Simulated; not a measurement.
```yaml
crystal:
  lattice:
    - [3.21660, 0.00000, 0.00000]
    - [-1.60830, 2.78566, 0.00000]
    - [0.00000, 0.00000, 26.25200]
  atoms:
    - { symbol: Ga, position: [0.00000, 0.00000, 0.00003] }
    - { symbol: N, position: [0.00000, 0.00000, 0.07503] }
    - { symbol: Ga, position: [0.66667, 0.33333, 0.09988] }
    - { symbol: N, position: [0.66667, 0.33333, 0.17494] }
    - { symbol: Ga, position: [0.33333, 0.66667, 0.19990] }
    - { symbol: N, position: [0.33333, 0.66667, 0.27497] }
    - { symbol: Ga, position: [0.00000, 0.00000, 0.29993] }
    - { symbol: N, position: [0.00000, 0.00000, 0.37499] }
    - { symbol: Ga, position: [0.66667, 0.33333, 0.39995] }
    - { symbol: N, position: [0.66667, 0.33333, 0.47502] }
    - { symbol: Ga, position: [0.33333, 0.66667, 0.49998] }
    - { symbol: N, position: [0.33333, 0.66667, 0.57504] }
    - { symbol: Ga, position: [0.00000, 0.00000, 0.60000] }
    - { symbol: N, position: [0.00000, 0.00000, 0.67507] }
    - { symbol: Ga, position: [0.66667, 0.33333, 0.70002] }
    - { symbol: N, position: [0.66667, 0.33333, 0.77508] }
    - { symbol: Ga, position: [0.33333, 0.66667, 0.80010] }
    - { symbol: N, position: [0.33333, 0.66667, 0.87511] }
    - { symbol: Ga, position: [0.66667, 0.33333, 0.89995] }
    - { symbol: N, position: [0.66667, 0.33333, 0.97500] }
```

Computed with PBE (plane waves to 420 eV, PAW). No spin–orbit coupling; PBE gaps are too small against experiment. Its k-point mesh 9×9×2, Fermi–Dirac width 0.01 eV.

Question: Which polytype is this, and how does it compare with the cubic form?

Answer: GaN 10H (hccccccchc), stacking ACBACBACBC, hexagonality 20 %, space group P3m1 (a stacking that need not occur in nature); -1.1 meV/atom against 3C, layer spacing over a = 0.8161 (ideal 0.8165).
